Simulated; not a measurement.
## Effect of biaxial strain +4.66 %, plane normal [001], relaxed out of plane on YFe2

The parent structure is YFe₂ in the cubic Laves (MgCu2 type) structure (space group Fd-3m, No. 227; a = 7.1222 Å; ferromagnetic; a cell from a computed database, its experimental status unchecked). Axes: x, y, z lie along the cube axes.

One thing is altered: biaxial strain +4.66 %, plane normal [001], relaxed out of plane (Cartesian); in-plane vectors clamped, the third vector and the atoms free.

Method: PBEsol, no spin-orbit coupling. Settings: 11×11×11 k-points, 0.05 eV Fermi–Dirac smearing.

| quantity | base | changed | shift |
|---|---|---|---|
| volume per atom | 15.05 Å³ | 15.72 Å³ | +0.67 Å³ |
| space group | Fd-3m (No. 227) | I4_1/amd (No. 141) | – |
| shortest interatomic distance | 2.518 Å | 2.521 Å | +0.003 Å |
| energy relative to the base (free energy F) | 0 meV/atom | +28 meV/atom | +28 meV/atom |
| pressure (mean of the normal stresses, compression positive) | 0.0 GPa | -3.9 GPa | -3.9 GPa |
| band gap | zero | zero | – |
| magnetic state | ferromagnetic | ferromagnetic | – |
| largest site moment | 1.71 μB | 1.90 μB | +0.19 μB |
| out-of-plane strain (rough) | – | -4.63 % | – |
| mean in-plane stress (compression positive) (rough) | – | -5.9 GPa | – |

Final structure (turned so that z lies along the plane normal):

```
YFe2
1.0
    5.27084     0.00000     0.00000
    0.00000     5.27084     0.00000
    2.63542    -2.63542     3.39609
Y Fe
2 4
Direct
  0.25000   0.25000   0.50000
  0.50000   0.50000   0.00000
  0.87500   0.87500   0.25000
  0.87500   0.87500   0.75000
  0.87500   0.37500   0.25000
  0.37500   0.87500   0.75000
```

Other magnetic orders, which the real material may have, were not ruled out. Without a gap, meshes like the base's 11×11×11 leave anisotropic stresses uncertain by several tenths of a GPa, and small strain energies with them. No phonon test of stability was made.
